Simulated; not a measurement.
The parent structure is Ru in the hcp (Mg type) structure (space group P6_3/mmc, No. 194; relaxed with 0.1 eV smearing).

```
CELL_PARAMETERS angstrom
      2.69148     0.00000     0.00000
     -1.34574     2.33089     0.00000
      0.00000     0.00000     4.24919
ATOMIC_POSITIONS crystal
  Ru 0.33333 0.66667 0.75000
  Ru 0.66667 0.33333 0.25000
```

Cartesian axes are those of the cell as printed.

All numbers come from plane-wave PAW DFT at the PBEsol level (unnamed code 420 eV), no SOC, earlier PAW set.

Before the change:

The shortest interatomic distance is 2.632 Å and the band gap is zero.

Modification: the symmetric strain tensor [-0.0023 0.0100 -0.0029; 0.0100 -0.0037 -0.0039; -0.0029 -0.0039 -0.0032], atoms relaxed at fixed cell.

### Question
Predict the new energy relative to the base, stress, shortest interatomic distance and band gap.

### Answer
The energy goes up by 5.8 meV/atom; the stress (xx, yy, zz, yz, xz, xy; compression positive) amounts to (3.0, 3.8, 3.6, 1.6, 1.2, -4.4) GPa; the shortest interatomic distance falls by 0.018 Å (2.632 Å → 2.614 Å); the band gap stays zero.

No phonon test of stability was made. All final runs are without spin polarisation.
